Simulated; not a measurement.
Consider the following.

```yaml
crystal:
  lattice:
    - [2.69132, 0.00000, 0.00000]
    - [-1.34566, 2.26286, 0.00000]
    - [0.00000, 0.00000, 4.78146]
  atoms:
    - { symbol: Zn, position: [0.66598, 0.33196, 0.75000] }
    - { symbol: Zn, position: [0.33402, 0.66804, 0.25000] }
```

No spin polarisation.

Calculations: DFT with PBEsol, PAW potentials and a 420 eV plane-wave cutoff, without spin-orbit coupling. Γ-centred 25×25×13 mesh, Fermi–Dirac width 0.1 eV.

Problem. What is the computed band gap?

Solution. Zero.

Problem. Estimate the stress (xx, yy, zz, yz, xz, xy; compression positive).

Solution. (-4.9, -1.4, -1.8, 0.0, 0.0, 0.0) GPa.

The cells carry an imposed strain or load. No phonon test of stability was made. The cell was made from Zn in the hcp (Mg type) structure (space group P6_3/mmc, No. 194) by this change: uniaxial strain ε_xx = +3.00 %.
